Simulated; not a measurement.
The reference is CdS in the zinc blende structure (space group F-43m, No. 216; a = 5.9267 Å). Axes: x, y, z lie along the cube axes.

Calculations: PBE (plane waves to 420 eV, PAW, no spin-orbit coupling).

Base values:

The band gap is 1.04 eV. The shortest interatomic distance is 2.566 Å.

Modification: a pure shear with ε_xy = ε_yx = 0.0143, atoms relaxed at fixed cell.

**Question.** What happens to the band gap?

**Answer.** The band gap decreases by 0.06 eV to 0.98 eV.

**Question.** How does this affect the stress?

**Answer.** The stress (xx, yy, zz, yz, xz, xy; compression positive) comes out as (-0.01, -0.01, -0.01, 0.00, 0.00, -0.74) GPa.

**Question.** What does the calculation give for the shortest interatomic distance after the change?

**Answer.** The shortest interatomic distance drops by 0.004 Å to 2.562 Å.

The cells carry an imposed strain or load. No phonon test of stability was made.

The program is a quantum-chemistry and plane-wave code.
